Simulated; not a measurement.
## TaN, alloy series

The parent structure is TaN in the rock salt structure (space group Fm-3m, No. 225).

```
TaN
1.0
    0.00000     2.19815     2.19815
    2.19815     0.00000     2.19815
    2.19815     2.19815     0.00000
N Ta
1 1
Cartesian
  0.00000   0.00000   0.00000
  2.19815   2.19815   2.19815
```

The other end (x = 1) is VN in the rock salt structure (space group Fm-3m, No. 225; weakly magnetic (sensitive to the mesh)): 8.63 Å³/atom, gap zero.

V replaces a fraction x of Ta; each row is one arrangement (x, atoms in the cell, starting space group or random), fully relaxed.

Computed with r2SCAN (PAW; 500 eV plane waves; without spin-orbit coupling).

Notes on the quantities. mixing energy: to 0.01 eV only: unlike meshes or grids.

| change | mixing energy | largest site moment | shortest interatomic distance |
|---|---|---|---|
| base | – | 0.00 μB | 2.198 Å |
| x(V) = 0.25, 8 atoms, C2/m | -0.08 eV/atom | 1.67 μB | 2.069 Å |
| x(V) = 0.25, 8 atoms, P4/mmm | -0.06 eV/atom | 1.67 μB | 2.094 Å |
| x(V) = 0.333, 6 atoms, P-3m1 | -0.05 eV/atom | 1.73 μB | 2.164 Å |
| x(V) = 0.333, 6 atoms, I4/mmm | -0.09 eV/atom | 1.58 μB | 2.044 Å |
| x(V) = 0.5, 8 atoms, P4/nmm | -0.07 eV/atom | 1.11 μB | 2.084 Å |
| x(V) = 0.75, 8 atoms, I4/mmm | -0.13 eV/atom | 1.52 μB | 2.116 Å |

The magnetic state is the one reached from the starting moments; the real material's order can differ, and small cells can't hold many antiferromagnetic ones. These are small ordered cells, not random alloys; other orderings at the same x differ. Whether these cells are dynamically stable was not tested. Starting moments died away, wholly or in part, for Ta → V and x(V) = 0.75, 8 atoms, I4/mmm; another magnetic solution may exist. Spin-polarised in the final run: Ta3VN4, VN, Ta2VN3, TaVN2 and TaV3N4; the other runs are not. This is not the structure that TaN has at room temperature and ambient pressure.
